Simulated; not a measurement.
Effect of ↑↓ start, q = (0, 1/2, 1/2), 2 atoms on Ce

Start from Ce in the fcc (Cu type) structure (space group Fm-3m, No. 225; a = 4.7316 Å).

One thing is altered: the moments start antiparallel in the pattern ↑↓ in a 2-atom cell (cell doubled with q = (0, 1/2, 1/2) in the reciprocal basis of the base), and the cell is relaxed again.

Computed with DFT with PBE, PAW potentials and a 420 eV plane-wave cutoff, spin-orbit coupling left out, earlier PAW set. k-mesh 19×19×19 (Γ-centred); smearing 0.05 eV (Fermi–Dirac), for the changed cell.

| quantity | base | changed | shift |
|---|---|---|---|
| volume per atom | 26.48 Å³ | 26.49 Å³ | +0.01 Å³ |
| space group (of the atoms, moments ignored) | Fm-3m (No. 225) | I4/mmm (No. 139) | – |
| shortest interatomic distance | 3.346 Å | 3.343 Å | -0.003 Å |
| energy relative to the base (σ→0) (to 0.01 eV only: unlike meshes or grids) | 0.00 eV/atom | 0.00 eV/atom | 0.00 eV/atom |
| band gap | zero | zero | – |

Final structure:

```xyz
1
Lattice="-1.6763 1.6763 2.3568 1.6763 -1.6763 2.3568 1.6763 1.6763 -2.3568" Properties=species:S:1:pos:R:3 pbc="T T T"
Ce     0.0000     0.0000     0.0000
```

Open 4f shells without U are poorly described, and the f state was not checked. No phonon test of stability was made. Seeded moments were not kept for ↑↓ start, q = (0, 1/2, 1/2), 2 atoms and the base. The final runs are not spin-polarised.
